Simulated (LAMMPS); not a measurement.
MD of ZrO2 (fluorite) with 16 % of Zr sites La and O vacancies that balance the charge, at zero pressure over temperature, 748 atoms (40 La, 216 Zr, 492 O); each row names its start.

Level of theory: classical MD, Buckingham potential of Lewis and Catlow, J. Phys. C 18, 1149 (1985), first set, used with rigid ions (no shells), PPPM sums, short-range terms cut at 10 Å, modified for these runs by an r^-4 repulsive force inside the short-range force's maximum; code LAMMPS.

| T (K), start | state | volume | enthalpy | first peak of g(r), O-Zr | coordination number of La by O |
|---|---|---|---|---|---|
| 1200, crystal | cation lattice in place, with slow or partial motion within 100 ps | 12.228 ± 0.001 Å³/atom | -35.0367 ± 0.0007 eV/atom | 2.15 Å, height 6.2 | 7.85 (counted to 3.34 Å) |
| 1500, crystal | crystal in place, with slow hops of O within 100 ps | 12.3098 ± 0.0009 Å³/atom | -34.948 ± 0.001 eV/atom | 2.15 Å, height 5.5 | 7.82 (counted to 3.30 Å) |
| 2000, crystal | crystal in place, with slow hops of O within 100 ps | 12.453 ± 0.001 Å³/atom | -34.8114 ± 0.0009 eV/atom | 2.13 Å, height 5.3 | 7.78 (counted to 3.30 Å) |
| 2500, crystal | superionic: O diffuses in a host lattice that stays in place | 12.5960 ± 0.0006 Å³/atom | -34.677 ± 0.002 eV/atom | 2.11 Å, height 5.0 | 7.85 (counted to 3.42 Å) |

Caution: the potential ionic pair potential lewis1985a is fitted to static crystal properties with a polarisable anion, which is rigid here.

Caution: the random arrangement on this lattice is imposed, and need not be a phase that exists in equilibrium.

Caution (row 2500, crystal): a run this short can hold a crystal over, or a liquid under, the potential's own melting point, which these runs don't give.

States go by the mean squared displacement: a species diffuses where it passes 1.5 Å², still rises and gives D over 1e-6 cm²/s; a crystal has left its structure where atoms lie 0.35 Å off their sites on average or a cubic box changes its shape by 3 %, or the axial ratios of another lie 8 % off the starting cell's, which the potential's own relaxation can also do.

Each row has its own random arrangement of La, so the small differences in La's coordination number between rows can't be put down to temperature. Uncertainties are statistical and leave out the spread between arrangements, which for the enthalpy is larger than they are, and the potential's own error.
